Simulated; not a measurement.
zinc blende AgI, (110) cell (AgI held in this type, which need not be the stable form), on its own PBE lattice.

```
CELL_PARAMETERS angstrom
      4.68640     0.00000     0.00000
      0.00000     6.62737     0.00000
      0.00000     0.00000     4.68640
ATOMIC_POSITIONS crystal
  Ag 0.00000 0.00000 0.00000
  I  0.50000 0.25000 0.00000
  Ag 0.50000 0.50000 0.50000
  I  0.00000 0.75000 0.50000
```

Levels used, each named beside its values: PBE (plane waves to 420 eV, PAW); PBE with spin-orbit coupling (plane waves to 420 eV, PAW); HSE06 (plane waves to 420 eV, PAW); HSE06 with spin-orbit coupling (plane waves to 420 eV, PAW). Geometries and values that name no level are of the first. Values not marked SOC have no spin–orbit coupling; PBE gaps are too small against experiment. Its k-point mesh 7×5×7, Fermi–Dirac width 0.01 eV. HSE06 ran on meshes of its own (4×3×4); its edges and gaps are taken over the mesh and over extra points off it, mostly where PBE has its edges.

All levels ran on one geometry.

```
level       mesh  gap (eV)  valence edge over the mean potential (eV)  conduction edge (eV)
---------  -----  --------  -----------------------------------------  --------------------
PBE        7×5×7      1.34                                      -0.26                  1.08
HSE06      4×3×4      2.51                                      -1.01                  1.50
PBE+SOC    7×5×7      1.12                                      -0.03                  1.08
HSE06+SOC  4×3×4      2.23                                      -0.73                  1.50
```

Task: How far does the split-off band lie under the valence top at Γ?

Result: 0.64 eV (PBE+SOC), 0.79 eV (HSE06+SOC).
